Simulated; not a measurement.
Take Ag in the fcc (Cu type) structure (space group Fm-3m, No. 225; a = 4.148 Å; relaxed with 0.1 eV smearing) as the base. Axes: x, y, z lie along the cube axes.

Method: PBE (plane waves to 420 eV, PAW, no spin-orbit coupling).

Before the change:

* **Shortest interatomic distance**: 2.933 Å

The change: uniaxial strain ε_zz = −2.50 %, all other strain components held at zero; the atoms relax in the strained cell.

**Question.** What happens to the stress?

**Answer.** The stress (xx, yy, zz, yz, xz, xy; compression positive) amounts to (2.3, 2.3, 3.0, 0.0, 0.0, 0.0) GPa.

**Question.** What does the calculation give for the energy relative to the base after the change?

**Answer.** The energy goes up by 4.0 meV/atom.

**Question.** What does the calculation give for the shortest interatomic distance after the change?

**Answer.** The shortest interatomic distance decreases by 0.036 Å to 2.897 Å.

Stability against distortions was not tested.

The program is a quantum-chemistry and plane-wave code.
